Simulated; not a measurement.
**How far to go with the plane-wave cutoff: MgO (I4mm, 2 atoms in the cell)**

```
MgO
1.0
    0.00000     2.09869     2.09869
    2.09869     0.00000     2.09869
    2.09869     2.09869     0.00000
Mg O
1 1
Direct
  0.01191   0.01191   0.98809
  0.50000   0.50000   0.50000
```

Method: PBE (plane waves, PAW).

Base settings: basis.ecutwfc = 420 eV; kpoints.mp_grid.grid = 10 10 10; hamiltonian.xc = pbe; hamiltonian.pseudopotentials = {kind: paw} (the program's default PAW files); scf.occupations.method = fermi_dirac; scf.occupations.width = 0.02 eV.

The second cell is the first with its lattice scaled by 0.98.

The mesh stays at the base's, so the ladder's end is converged at best in this setting alone.

The first pressure column holds the program's estimate of the finite-basis (Pulay) stress, which hides part of the cutoff error; the other is without it.

Only quantities that move along the ladder and can be compared are tabulated.

The count of work is k-points × plane waves × bands × iterations; it is no time. 

The starting cell has typed, rounded lattice constants, without a prior relaxation at this level. Its lattice was rescaled by up to half a per cent. One atom was moved a little off its site on purpose. In the base run, with a pressure of about 7 GPa the cell is away from its equilibrium volume at this level.

```tsv
basis.ecutwfc	free energy less the last step's (meV/atom)	energy of the compressed cell less the first (meV/atom)	pressure (GPa)	pressure without the Pulay estimate (GPa)	largest difference of a force vector from the last step's (eV/Å)	count of work / last
145 eV	20911.47	-219.10	52.46	-1072.90	0.069	0.064
170 eV	9432.92	156.25	32.35	-529.36	0.407	0.076
190 eV	5287.23	36.10	6.23	-320.80	0.070	0.083
210 eV	3038.08	47.70	1.14	-198.37	0.131	0.10
230 eV	1776.29	31.57	5.09	-123.80	0.063	0.10
250 eV	1039.31	25.42	4.86	-76.76	0.006	0.12
295 eV	284.98	45.36	8.36	-22.00	0.000	0.13
335 eV	75.92	44.30	7.03	-2.94	0.003	0.19
380 eV	15.66	42.27	6.69	4.16	0.002	0.24
420 eV	3.52	42.18	6.73	6.12	0.000	0.25
460 eV	1.17	42.34	6.76	6.67	0.000	0.30
505 eV	0.89	42.35	6.77	6.75	0.000	0.39
565 eV	0.70	42.33	6.76	6.73	0.000	0.39
630 eV	0.47	42.32	6.76	6.74	0.000	0.47
735 eV	0.37	42.31	6.76	6.75	0.000	0.64
840 eV	0.21	42.30	6.75	6.73	0.000	0.71
1010 eV	0.00	42.28	6.75	6.74	0.000	1.0
```

Coarsest basis.ecutwfc that holds the pressure without the Pulay estimate within 0.1 GPa of the last step, with all finer ones: 460 eV, at 0.30 of the last step's count of work; the step before is off by 0.63 GPa.

Coarsest basis.ecutwfc that holds the forces within 0.01 eV/Å of the last step, with all finer ones: 250 eV, at 0.12 of the last step's count of work; the step before is off by 0.063 eV/Å.

Coarsest basis.ecutwfc that holds the free energy within 5 meV/atom of the last step, with all finer ones: 420 eV, at 0.25 of the last step's count of work; the step before is off by 16 meV/atom.

The energy difference between the two cells stays within 1 meV/atom of the last step's from 380 eV on, the total only from 505 eV on: much of the error is common to both cells and cancels.

At the lowest cutoff the pressure without the Pulay estimate lies 1080 GPa under the last step's, the usual sign of Pulay stress in an incomplete plane-wave basis.

Keys are those of the program.
